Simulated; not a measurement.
Step 3 of the relaxation of Cl on the O site in alpha quartz, charge +1: positions (Å) and forces (eV/Å). Level of theory: PBE, PAW (plane waves to 420 eV). 2×2×2 Γ-centred k-points, no spin polarisation. The relaxation began from host sites, with small random moves.

```
72
Lattice="10.0423 0.0000 0.0000 -5.0211 8.6968 0.0000 0.0000 0.0000 11.0190" Properties=species:S:1:pos:R:3:forces:R:3 pbc="T T T"
Si    -1.2124     1.8453     1.6373    0.0941   -1.6365   -1.0648
Si     2.3828     0.0126     3.6762   -0.1287    0.1929   -0.0981
Si     1.3487     2.2563    -0.0350    0.1904    0.6400   -0.1107
Cl    -1.4004     3.3203     3.0458   -1.5066    0.4160    0.7631
O      0.2764     1.7006     1.0905   -0.1260    0.2279    0.1929
O      1.4044     1.1551     4.3346    0.1150    0.0621    0.1507
O      0.8905     3.7122     4.9173    0.0851   -0.4608    0.0395
O      3.3343     0.6949     2.5434   -0.0417   -0.0544    0.0515
O      2.7602     2.5597     0.7063   -0.1695   -0.0891    0.0233
Si    -1.1995     2.0711     7.3479   -0.2140    0.0159   -0.0670
Si     2.4076    -0.0113     9.1686   -0.0468   -0.0484   -0.1261
Si     1.3424     2.2406     5.5525   -0.1849    0.2643   -0.3864
O     -1.0768     3.2368     8.4740    0.0826    0.0627    0.0471
O      0.2375     1.7979     6.6392    0.0807   -0.1018    0.0712
O      1.4578     1.1191     9.8564    0.0594   -0.2143   -0.2092
O      0.8185     3.6547    10.3330   -0.0287   -0.2840    0.1594
O      3.3571     0.6768     8.0434    0.0576    0.0171   -0.0497
O      2.7759     2.5240     6.2136    0.2346   -0.0772    0.1075
Si    -3.7072     6.4257     1.8444    0.1631    0.1447   -0.2151
Si     0.0533     4.5167     3.8423    1.2517    1.4320    0.2872
Si    -1.1980     6.6248    -0.0029    0.0615    0.0419   -0.0902
O     -3.5849     7.5893     2.9788   -0.0409   -0.0136    0.0746
O     -2.2503     6.1860     1.1534   -0.1472   -0.1648    0.0957
O     -1.0119     5.5717     4.3981   -0.0187   -0.2099   -0.0014
O     -1.6984     8.0590     4.8332   -0.0558    0.0043    0.1126
O      0.8869     5.0949     2.6067   -0.0534   -0.8063    0.0514
O      0.2488     6.8878     0.6977    0.0130   -0.1005    0.0170
Si    -3.7159     6.4187     7.3521    0.0185    0.1652    0.0755
Si    -0.1166     4.3462     9.1841   -0.1521    0.0039   -0.0099
Si    -1.2045     6.6953     5.5613    0.0036    0.5049    0.4209
O     -3.5886     7.5916     8.4719   -0.0347   -0.0021    0.0293
O     -2.2638     6.1650     6.6643    0.0408   -0.0573   -0.1515
O     -1.0722     5.4567     9.8915    0.0057   -0.0899    0.0244
O     -1.6802     7.9990    10.3032    0.0426    0.0600    0.0868
O      0.8302     5.0307     8.0539    0.0600    0.0448   -0.0705
O      0.2426     6.9263     6.2473    0.0890    0.0226   -0.0264
Si     3.8247     2.0712     1.8415    0.0442    0.0794   -0.0176
Si     7.4049    -0.0399     3.6925   -0.3441    0.3501    0.0317
Si     6.2919     2.2553    -0.0422   -0.3523   -0.0035   -0.2078
O      3.9535     3.2436     2.9679    0.0213   -0.1253   -0.0205
O      5.2607     1.7936     1.1262    0.1197    0.0321    0.0200
O      6.4576     1.1125     4.3719    0.4231   -0.4875   -0.7293
O      5.8888     3.6869     4.8031   -0.1930   -0.0377   -0.2457
O      8.3727     0.5761     2.5063    0.0532    0.2557   -0.2063
O      7.7683     2.4997     0.6302    0.2244   -0.3098   -0.0963
Si     3.8502     2.0601     7.3500    0.0551   -0.0330    0.0369
Si     7.4180    -0.0047     9.1794   -0.1842   -0.0723   -0.2097
Si     6.3427     2.2827     5.4819   -0.2405   -0.0206    1.0114
O      3.9469     3.2359     8.4709   -0.0403   -0.0739   -0.0030
O      5.2831     1.8021     6.6361    0.1911    0.1312   -0.2631
O      6.4308     1.0948     9.8594   -0.0261   -0.0428    0.0257
O      5.8418     3.6546    10.3055   -0.0003    0.0010    0.0339
O      8.3551     0.6950     8.0527    0.0530   -0.0361   -0.0038
O      7.7899     2.5220     6.1825    0.1896    0.0994    0.0777
Si     1.3334     6.4392     1.8104    0.0600    0.5729   -0.1147
Si     4.9074     4.3510     3.6720    0.2738    0.2013   -0.1379
Si     3.8361     6.6256    -0.0089    0.0892    0.0570   -0.1308
O      1.4266     7.5912     2.9563   -0.1496   -0.1048    0.0191
O      2.7626     6.1578     1.1180   -0.0058   -0.0825    0.1099
O      3.9533     5.4629     4.3686   -0.0185    0.0718    0.0652
O      3.3429     8.0013     4.8081    0.0541   -0.0605    0.1338
O      5.8804     5.0257     2.5301   -0.2721   -0.1672    0.3136
O      5.2706     6.8947     0.7042    0.0197    0.0331    0.0646
Si     1.3222     6.4176     7.3590   -0.0456   -0.0585    0.0359
Si     4.8949     4.3490     9.1729    0.0829    0.0579    0.0059
Si     3.8310     6.6169     5.5183    0.0327   -0.0593   -0.1263
O      1.4468     7.5763     8.4825    0.1170    0.0438    0.1669
O      2.7515     6.1423     6.6335   -0.0707   -0.0417    0.0239
O      3.9519     5.4615     9.8858   -0.0472    0.0128   -0.0546
O      3.3428     8.0177    10.3185    0.0925    0.0274    0.1702
O      5.8495     5.0397     8.0518   -0.0486   -0.1071    0.0022
O      5.2689     6.8955     6.2097    0.0413   -0.0153    0.0147
```

The cell's energy here lies 0.49 eV above the relaxed end, reached after 9 steps.
